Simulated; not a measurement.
Start from ZnSiP$_{2}$ in the chalcopyrite structure (space group I-42d, No. 122; a = 5.353 Å, c = 10.445 Å). Axes: x, y, z lie along a, b, c of the conventional cell.

All numbers come from PBEsol (PAW, no spin-orbit coupling).

Strains are applied to the cell and any free atomic positions relax.

One change was made to it. Results:

| quantity | base | after |
|---|---|---|
| band gap | 1.16 eV | 1.28 eV |
| energy relative to the base (free energy F) | 0 meV/atom | +1.8 meV/atom |
| smallest direct gap | 1.16 eV | 1.30 eV |

### Question
What was done to the base?
A. uniaxial strain ε_zz = +1.50 %
B. uniaxial strain ε_zz = +3.00 %
C. uniaxial strain ε_zz = +2.25 %

### Answer
A, uniaxial strain ε_zz = +1.50 %. For comparison, the energy relative to the base in the other runs: uniaxial strain ε_zz = +2.25 % gives +4.1 meV/atom; uniaxial strain ε_zz = +3.00 % gives +7.3 meV/atom.

Whether these cells are dynamically stable was not tested.
